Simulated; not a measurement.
**LiNbO3, response to strain**

Consider LiNbO₃ in the ilmenite-type structure (space group R-3, No. 148), not the common ferroelectric R3c phase.

```
LiNbO3
1.0
    2.59760     1.49972     4.72631
   -2.59760     1.49972     4.72631
    0.00000    -2.99945     4.72631
Li Nb O
2 2 6
Cartesian
  0.00000   0.00000   5.05932
  0.00000   0.00000   9.11962
  0.00000   0.00000   2.04833
  0.00000   0.00000  12.13060
 -0.89718  -1.70512   8.19387
  0.89718   1.70512   5.98507
 -1.02809   1.62955   8.19387
  1.02809  -1.62955   5.98507
  1.92527   0.07558   8.19387
 -1.92527  -0.07558   5.98507
```

Cartesian axes are those of the cell as printed.

Strains are applied to the cell and any free atomic positions relax; under biaxial strain the out-of-plane vector relaxes too.

The values are results of an electronic-structure code, PBEsol, PAW, cutoff 420 eV, no SOC, not measurements.

Notes on the quantities. energy relative to the base: free energy F.

| variant | gap character | band gap | volume per atom | energy relative to the base |
|---|---|---|---|---|
| base | direct at k = (1/4, 1/4, -1/4) in the run's primitive reciprocal basis | 3.98 eV | 11.05 Å³ | 0 meV/atom |
| biaxial strain +1.41 %, plane normal [001], relaxed out of plane | direct at k = (0, -1/2, 3/8) in the run's primitive reciprocal basis | 3.95 eV | 11.31 Å³ | +4.3 meV/atom |
| isotropic strain +0.94 % | direct at k = (1/4, 1/4, -1/4) in the run's primitive reciprocal basis | 3.98 eV | 11.36 Å³ | +2.5 meV/atom |
| uniaxial strain ε_xx = −3.22 % | indirect, k = (1/4, 1/4, -1/4) in the run's primitive reciprocal basis → R | 3.89 eV | 10.69 Å³ | +8.1 meV/atom |

Gaps are read on the SCF mesh and a high-symmetry path. The biaxial run used a different choice of primitive vectors from the printed cell, so its k coordinates can't be compared directly with those of the other rows. Whether these cells are dynamically stable was not tested. Labels are those of the standard path for the cell's own space group.
